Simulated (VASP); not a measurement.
**Mg3Sb2: energy against strain**

Mg3Sb2 (a-la2o3, P-3m1, 25.833 Å³/atom and stress up to 0.05 GPa in the relaxed cell, c along z) under an equal strain ε along x and y, with z held. PBEsol in VASP (plane waves, PAW), 480 eV, 8×8×4 Γ-centred mesh, Gaussian smearing 0.05 eV; ions are relaxed, or left where forces stay under 0.02 eV/Å, within the symmetry of each cell.

Here s stands for strain and y for E less E0.

| strain (%) | E less E0 (meV/atom) |
|---|---|
| -1.50 | 4.05 |
| -1.00 | 1.71 |
| -0.50 | 0.37 |
| 0.00 | 0.00 |
| 1.00 | 2.02 |
| 1.50 | 4.34 |
| 3.00 | ? |

### Question
Fit y against s with a parabola, and predict the withheld value at s = 3.00.

### Answer
Least squares gives y = -0.014 + 0.1166·s + 1.8716·s². Residuals (row less fit): 0.028, -0.031, -0.026, 0.014, 0.046, -0.032; standard error 0.044 (degrees of freedom: 3). Twice the quadratic coefficient over the volume, 2 × 1.8716 meV × 10⁴ × 0.1602 / 25.833 Å³, is the elastic constants 2(C11 + C12) = 232 ± 3 GPa (± standard error of the fit, which holds the terms cut off). At the withheld row, y = -0.014 + 0.1166 × 3.0 + 1.8716 × 3.0² = 17.180 meV/atom. The calculation gives 16.12 meV/atom, 1.060 meV/atom below the prediction (6.6 % of the range of y in the table). The row lies outside the fitted rows, so this is an extrapolation. From the scatter of the fitted rows alone, a prediction at this place has a standard error of 0.172 meV/atom, so the miss is 6.2 times that.

A polynomial of degree 3 through the 11 other runs of the series gives 16.12 there, so most of the miss is curvature that the fit leaves out. This level leaves no gap over 0.05 eV at strain 3.00 %. Spin-orbit coupling is left out, which can shift these values for the heavy elements here. Rows are the converged runs of the series near zero and its far end, less any whose ions stayed unrelaxed beside relaxed ones; series whose fitted rows scatter by over a few per cent of the range, as at a crossing or softening among them, aren't shown in this form. Most that stay on the fit to the last digits aren't either.
